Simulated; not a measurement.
(AlAs)7/(GaAs)7 zinc blende (110) superlattice on AlAs, space group Pmm2.

The geometry comes from a PBE relaxation.

```xyz
28
Lattice="4.0512 0.0000 0.0000 0.0000 5.7272 0.0000 0.0000 0.0000 28.4252" Properties=species:S:1:pos:R:3 pbc="T T T"
Al     0.0000    -0.0002    -0.0032
As     2.0256     1.4262    -0.0018
Al     2.0256     2.8618     2.0209
As     0.0000     4.2931     2.0218
Al     0.0000    -0.0023     4.0474
As     2.0256     1.4293     4.0469
Al     2.0256     2.8611     6.0731
As     0.0000     4.2930     6.0731
Al     0.0000    -0.0023     8.0988
As     2.0256     1.4293     8.0993
Al     2.0256     2.8618    10.1253
As     0.0000     4.2931    10.1244
Al     0.0000    -0.0002    12.1494
As     2.0256     1.4262    12.1481
Ga     2.0256     2.8635    14.1822
As     0.0000     4.3019    14.1786
Ga     0.0000    -0.0001    16.2164
As     2.0256     1.4343    16.2162
Ga     2.0256     2.8651    18.2504
As     0.0000     4.2994    18.2514
Ga     0.0000     0.0017    20.2857
As     2.0256     1.4359    20.2857
Ga     2.0256     2.8651    22.3210
As     0.0000     4.2994    22.3200
Ga     0.0000    -0.0001    24.3551
As     2.0256     1.4343    24.3553
Ga     2.0256     2.8635    26.3892
As     0.0000     4.3019    26.3929
```

All values below come from HSE06 (plane waves to 420 eV, PAW). Spin–orbit coupling is left out. Its k-point mesh 4×3×1, Fermi–Dirac width 0.01 eV. HSE06 ran on meshes of its own (4×3×1); its edges and gaps are taken over the mesh and over extra points off it, mostly where PBE has its edges.

**Question.** List the levels next to the gap at (0.000, 0.000, 0.500) of this cell's own (folded) zone, from the top of the valence band (the table ends after a fixed count of bands, which can cut a degenerate set).

**Answer.** 
```json
[
 {"band": "v4", "E − E_v (eV)": "-0.403"},
 {"band": "v3", "E − E_v (eV)": "-0.171"},
 {"band": "v2", "E − E_v (eV)": "-0.124"},
 {"band": "v1", "E − E_v (eV)": "0.000"},
 {"band": "c1", "E − E_v (eV)": "1.730"},
 {"band": "c2", "E − E_v (eV)": "1.929"},
 {"band": "c3", "E − E_v (eV)": "2.197"},
 {"band": "c4", "E − E_v (eV)": "2.280"}
]
```
